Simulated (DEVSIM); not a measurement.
System: TaN/ZrO2/n-Si capacitor, at 300 K.

Layer 1 from the left is ZrO2, thickness (nm) 27.0. Layer 2 from the left is Si, thickness (nm) 520, Nd (cm⁻³) 1.2e18.

Metal gate on the left, work function 4.4 eV. Fixed charge at the semiconductor interface -1.2e11 cm⁻² (in units of +e); no interface traps.

This is a model device: material constants are rounded textbook-type values typed into the input, and sizes, dopings and lifetimes were drawn at random. Values at 300 K.

ZrO2: gap (eV) 5.7, affinity (eV) 2.6, permittivity 25. Si: gap (eV) 1.124, affinity (eV) 4.05, permittivity 11.7, Nc (cm⁻³) 2.86e19, Nv (cm⁻³) 3.1e19.

Model (solved in DEVSIM): 1D Poisson equation in equilibrium, Boltzmann statistics, complete ionisation; no quantum confinement or tunnelling. Metal contacts follow the ideal Schottky-Mott rule: no Fermi-level pinning, no interface dipoles.

### Question
What does the simulation give for the minimum of the low-frequency capacitance?

### Answer
minimum of the low-frequency capacitance 0.249 μF/cm².
